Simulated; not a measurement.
Given:

```xyz
8
Lattice="4.5021 0.0000 0.0000 0.0000 4.5021 0.0000 0.0000 0.0000 12.8304" Properties=species:S:1:pos:R:3 pbc="T T T"
Te     2.2511     0.0000     4.7521
Te     0.0000     2.2511     1.4200
Te     2.2511     0.0000    11.4104
Te     0.0000     2.2511     8.0783
Cd     0.0000     0.0000     9.7406
Cd     2.2511     2.2511     6.4152
Cd     0.0000     0.0000     3.0898
Zn     2.2511     2.2511     0.0000
```

No spin polarisation.

All numbers come from PBEsol, no SOC. Γ-centred 7×7×3 mesh, Fermi–Dirac width 0.05 eV.

**Question.** Predict the gap character, band gap, electron mass and valence-band top at Γ.

**Answer.** The gap character (in this cell's own zone, which can be folded) is direct at Γ and the band gap is 0.72 eV. The electron mass is 0.065 mₑ along c, 0.059 mₑ across (at Γ). The valence-band top at Γ (three highest levels, from the VBM) is 0.00, 0.00, -0.08 eV.

Each cell is one ordered arrangement of few atoms, which overstates ordering effects compared with a random alloy. With Te present, leaving out spin-orbit coupling can change the band edges. Masses are band curvatures over ±0.01 Å⁻¹ around the edge. No phonon test of stability was made. The cell was made from ZnTe by this change: x(Cd) = 0.75, 8 atoms, P-4m2.
